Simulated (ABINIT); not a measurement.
# σyy against uniaxial strain in bcc Ta (space group 229): C12 (ABINIT, PBE)

```yaml
crystal:
  lattice:
    - [-1.63491, 1.65981, 1.65981]
    - [1.63491, -1.65981, 1.65981]
    - [1.63491, 1.65981, -1.65981]
  atoms:
    - { symbol: Ta, position: [0.00000, 0.00000, 0.00000] }
```

Method of the run: PBE, norm-conserving pseudopotentials (PseudoDojo nc-sr-05 PBE standard) (plane waves; ABINIT 10.0.3). Settings: pseudos = [Ta.upf]; ecut = 38 Ha; occopt = 3; tsmear = 0.00183747 Ha; ngkpt = 36 36 36; nshiftk = 1; shiftk = 0 0 0; potentials = PseudoDojo nc-sr-05 PBE standard; nband = 12; kptopt = 1; nstep = 80; tolvrs = 1e-11. The cell above is the first row's. The rows stretch one cube axis (x) by the strain ε and hold the other two. Stress is positive in tension. In all rows the k mesh is held.

```
ε (%)  σyy (GPa)
-----  ---------
-1.5           ?
-1.0       -1.56
-0.5       -0.73
0.0         0.07
0.5         0.86
1.0         1.62
1.5         2.37
2.0         3.09
```

Question: Using a parabola, estimate the missing σyy at ε = -1.5 from the other rows, showing the fit.

Answer: Least squares gives σyy = 0.073 + 1.5910·ε - 0.0410·ε². Residuals (row less fit): -0.001, 0.003, -0.003, 0.002, -0.003, 0.003, -0.001; standard error 0.003 (degrees of freedom: 4). The slope at ε = 0, 1.5910 GPa per cent, gives C12 ≈ 100 × 1.5910 = 159 GPa, for the static lattice. At the withheld row, σyy = 0.073 + 1.5910 × (-1.5) - 0.0410 × (-1.5)² = -2.406 GPa. The calculation gives -2.42 GPa, 0.014 GPa below the prediction (0.3 % of the range of σyy in the table). The row lies outside the fitted rows, so this is an extrapolation. From the scatter of the fitted rows alone, a prediction at this place has a standard error of 0.006 GPa, so the miss is 2.4 times that.

Carrying the step between the two nearest rows on in a straight line would have given -2.39, off by 0.03; series whose last step already gives the withheld value aren't shown. The reference cell has the volume at which an earlier scan in this program and functional put its minimum by a fit. The unstrained cell stands at a pressure of -0.07 GPa, and the constants belong to that pressure. Spin polarisation is off. Spin-orbit coupling is off. Without a gap such slopes are sensitive to mesh and smearing. Cutoffs and mesh are single choices, not tested for convergence of this quantity. Series with a scatter that would blur these digits, or in which a gap closes, are not shown. Strain series were run only where this level's volume lies within 10 % of a first guess from the measured size.
